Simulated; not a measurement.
# TiO2 under a change: biaxial strain −1.19 %, plane normal [001], relaxed out of plane

Take TiO₂ in the rutile structure (space group P4_2/mnm, No. 136; a = 4.597 Å, c = 2.954 Å) as the base. Axes: x, y, z lie along a, b, c of the conventional cell.

Now apply this change: compressive biaxial strain of 1.19 % in the plane normal to [001], as in epitaxy on a mismatched substrate; the out-of-plane cell vector and the atoms relax.

Method: r2SCAN, scalar-relativistic without spin-orbit coupling, earlier PAW set. Settings: 7×7×11 k-points, 0.05 eV Fermi–Dirac smearing.

Volume per atom: 10.24 Å³ (base 10.41 Å³)
Space group: P4_2/mnm (No. 136) (base P4_2/mnm (No. 136))
Shortest interatomic distance: 3.683 bohr (base 3.682 bohr)
Band gap: 2.23 eV (base 2.22 eV)
Gap character: direct at Γ (base direct at Γ)
Width of the top valence band: 1.68 eV (base 1.65 eV)
Electron mass (principal values): 0.59, 1.2, 1.2 mₑ (at Γ) (base 0.58, 1.2, 1.2 mₑ (at Γ))
Hole mass (principal values): 1.9, 1.9, 2.6 mₑ (at Γ)
Valence-band top at Γ (three highest levels, from the VBM): 0.00, -0.48, -0.48 eV (base 0.00, -0.47, -0.47 eV)
Out-of-plane strain: +0.81 %
Ratio −ε⊥/ε∥: 0.68
Mean in-plane stress (compression positive): +4.8 GPa

Masses are band curvatures over ±0.01 Å⁻¹ around the edge. Whether these cells are dynamically stable was not tested. All final runs are without spin polarisation.
